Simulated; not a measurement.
Consider a periodic stack without vacuum, fcc Pd (1 1 1) on corundum In2O3 (0 0 1) (film strained to the substrate, started from cuts of the bulks and a machine-learned relaxation; slabs In12O18 and Pd16, which can lie off the formulas): substrate slab In12O18, film Pd16, surface cells [[0, 1], [-1, 0]] and [[0, -2], [2, -2]], film strained by 0.0 and 0.0 %, outermost planes In/In and Pd/Pd as cut, which need not be the usual terminations and can put a slab off its formula. Its start:

```yaml
crystal:
  lattice:
    - [5.57570, 0.00000, 0.00242]
    - [2.78785, 4.82870, 0.00256]
    - [-0.68602, 1.21511, 25.09063]
  atoms:
    - { symbol: In, position: [0.69484, 0.64250, 0.11025] }
    - { symbol: In, position: [0.03158, 0.96909, 0.12853] }
    - { symbol: In, position: [0.34132, 0.32321, 0.05124] }
    - { symbol: In, position: [0.38791, 0.28264, 0.20549] }
    - { symbol: O, position: [0.01133, 0.32473, 0.17136] }
    - { symbol: O, position: [0.71339, 0.29552, 0.07616] }
    - { symbol: O, position: [0.71800, 0.92220, 0.17167] }
    - { symbol: O, position: [0.99167, 0.69763, 0.06702] }
    - { symbol: O, position: [0.40413, 0.63172, 0.17177] }
    - { symbol: O, position: [0.32686, 0.97100, 0.07419] }
    - { symbol: In, position: [0.07950, 0.92340, 0.30437] }
    - { symbol: In, position: [0.41967, 0.24971, 0.33330] }
    - { symbol: In, position: [0.72896, 0.60770, 0.23448] }
    - { symbol: In, position: [0.77075, 0.56521, 0.40292] }
    - { symbol: O, position: [0.39222, 0.61140, 0.36750] }
    - { symbol: O, position: [0.10703, 0.56162, 0.26992] }
    - { symbol: O, position: [0.09409, 0.20454, 0.36748] }
    - { symbol: O, position: [0.40461, 0.96853, 0.26948] }
    - { symbol: O, position: [0.79849, 0.90707, 0.36736] }
    - { symbol: O, position: [0.70080, 0.26601, 0.26945] }
    - { symbol: In, position: [0.46374, 0.20259, 0.50920] }
    - { symbol: In, position: [0.79980, 0.53425, 0.52688] }
    - { symbol: In, position: [0.11068, 0.89120, 0.43213] }
    - { symbol: In, position: [0.15111, 0.84950, 0.58780] }
    - { symbol: O, position: [0.77304, 0.87688, 0.56615] }
    - { symbol: O, position: [0.48674, 0.85366, 0.46512] }
    - { symbol: O, position: [0.48916, 0.48682, 0.56365] }
    - { symbol: O, position: [0.77941, 0.24925, 0.46538] }
    - { symbol: O, position: [0.16348, 0.20195, 0.56291] }
    - { symbol: O, position: [0.08748, 0.54555, 0.46522] }
    - { symbol: Pd, position: [0.91707, 0.33100, 0.68262] }
    - { symbol: Pd, position: [0.41673, 0.33307, 0.68366] }
    - { symbol: Pd, position: [0.91365, 0.83243, 0.68101] }
    - { symbol: Pd, position: [0.42006, 0.83011, 0.68480] }
    - { symbol: Pd, position: [0.60801, 0.97470, 0.77375] }
    - { symbol: Pd, position: [0.10528, 0.97445, 0.77229] }
    - { symbol: Pd, position: [0.60750, 0.47418, 0.77445] }
    - { symbol: Pd, position: [0.10500, 0.47620, 0.77305] }
    - { symbol: Pd, position: [0.29505, 0.61882, 0.86524] }
    - { symbol: Pd, position: [0.79905, 0.61772, 0.86661] }
    - { symbol: Pd, position: [0.29668, 0.11502, 0.86341] }
    - { symbol: Pd, position: [0.80334, 0.11262, 0.86440] }
    - { symbol: Pd, position: [0.99039, 0.25792, 0.95503] }
    - { symbol: Pd, position: [0.49138, 0.25350, 0.95137] }
    - { symbol: Pd, position: [0.98887, 0.75816, 0.96072] }
    - { symbol: Pd, position: [0.48684, 0.75635, 0.95596] }
```

The start was prepared with a machine-learned potential, and the result is one local minimum, with the in-plane cell held and forces under 0.04 eV/Å; the film can end far from its bulk form.

The numbers are results of PBE (plane waves to 420 eV, PAW), not measurements. Scalar-relativistic, without spin–orbit coupling; the runs are not spin-polarised; PBE gaps are too small against experiment. Its k-point mesh 6×6×1, Fermi–Dirac width 0.05 eV.

**Question.** Predict the relaxed interface.

**Answer.** 
| Quantity | Value |
|---|---|
| interface area | 26.9 Å² |
| period | 24.55 Å |
| heights between the nearest atoms of the two slabs at the two interfaces | 2.12 and 2.12 Å |
| In–Pd contacts across the interfaces within 1.22 times the sum of covalent radii | 4, mean 2.98 Å |
